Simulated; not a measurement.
Base system: Mo in the bcc (W type) structure (space group Im-3m, No. 229; a = 3.151 Å; relaxed with 0.1 eV smearing). Axes: x, y, z lie along the cube axes.

Method: DFT with r2SCAN, PAW potentials and a 500 eV plane-wave cutoff, without spin-orbit coupling.

Strains are applied to the cell and any free atomic positions relax.

One change was made to it. Results:

The shortest interatomic distance drops by 0.021 Å, from 2.729 Å to 2.708 Å; the energy grows by 2.7 meV/atom.

**Question.** Which of these changes matches the shifts?
A) tensor shear ε_xy = +1.71 %
B) tensor shear ε_xy = +1.14 %
C) tensor shear ε_xy = +1.43 %
D) tensor shear ε_xy = +2.00 %

**Answer.** B, tensor shear ε_xy = +1.14 %. For comparison, the energy relative to the base in the other runs: tensor shear ε_xy = +1.71 % gives +6.0 meV/atom; tensor shear ε_xy = +1.43 % gives +4.2 meV/atom; tensor shear ε_xy = +2.00 % gives +8.2 meV/atom.

Whether these cells are dynamically stable was not tested. All final runs are without spin polarisation.
